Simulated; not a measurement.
Consider a (001) superlattice of 6 layers of CdSe and 6 of LiBr (both in the rock salt type), in-plane lattice that of BaO; the cell holds Cd6Se6Li6Br6 (CdSe held in this type, which need not be the stable form).

All values below come from PBE (plane waves to 420 eV, PAW). Spin–orbit coupling is left out; PBE gaps are too small against experiment. Its k-point mesh 8×8×1, Fermi–Dirac width 0.01 eV.

### Question
Predict its period and gap.

### Answer
- period: 34.25 Å
- in-plane lattice vector: 3.941 Å
- strain of bulk CdSe held on this lattice, in plane and along the normal: -2.85 %, then +2.31 %
- strain of bulk LiBr held on this lattice, in plane and along the normal: +1.16 %, then -0.93 %
- PBE gap of the superlattice over the mesh and listed points off it: closed, bands overlapping by 0.2 eV, a closing that PBE's small gaps can cause
- band offsets: not given, since the middle of a layer isn't like its bulk (the averaged potential bends, or planes rumple or pair)
